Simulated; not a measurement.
The reference is ZnCu2GeS4 (space group I-4, No. 82; a = 5.2668 Å, c = 10.4854 Å). Axes: x, y, z lie along a, b, c of the conventional cell.

Method: PBEsol (PAW; 420 eV plane waves; without spin-orbit coupling), earlier PAW set.

One thing is altered: a pure shear with ε_yz = ε_zy = -0.0066, atoms relaxed at fixed cell.

Task: Predict the stress tensor and what it implies for the stiffness.

Result: Stress of the strained cell less that of the base (GPa, compression positive):
```
   0.00    0.00    0.00
   0.00    0.00    0.67
   0.00    0.67    0.00
```

Then −Δσ/γ with γ = 2ε = -0.0132 gives relaxed-ion elastic constants: C44 ≈ 51 GPa.

Whether these cells are dynamically stable was not tested. All final runs are without spin polarisation.
